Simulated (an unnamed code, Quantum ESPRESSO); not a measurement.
# Ir (Fm-3m, 1 atom in the cell) computed with different codes at matched settings

Self-consistent single point.

```
Ir
1.0
    0.00000     1.95067     1.95067
    1.95067     0.00000     1.95067
    1.95067     1.95067     0.00000
Ir
1
Direct
  0.00000   0.00000   0.00000
```

Shared settings, as the unnamed code writes them: kpoints.mp_grid.grid = 14 14 14; magnetization.spin_orbit = true; scf.occupations.method = gaussian; scf.occupations.width = 0.01 Ry. Potentials and cutoffs stand in the table.

```json
[
 {"code": "Quantum ESPRESSO", "model": "PBE, spin-orbit coupling, PSlibrary fully relativistic PAW (PBE) pseudopotentials", "pressure (GPa)": "-7.32", "cutoff": "65 Ry"},
 {"code": "unnamed code", "model": "PBE with spin-orbit coupling, PAW files", "pressure (GPa)": "-6.86", "cutoff": "default"}
]
```

The unnamed code's pressure is given at a fixed set of plane waves, as the other plane-wave codes print theirs; with its correction for the finite basis it is -6.78 GPa (the shift shows how far the cutoff is from converged).

The starting cell comes from a database of computed structures (which also holds hypothetical and non-ambient phases and stackings), without a prior relaxation at this level. Its lattice was rescaled by a random factor within 2.5 % of one.

Left out of this page: ABINIT (failed or unconverged); Elk, FLEUR and SIESTA (not drawn, or without a comparable value).

Keys are those of the unnamed code.
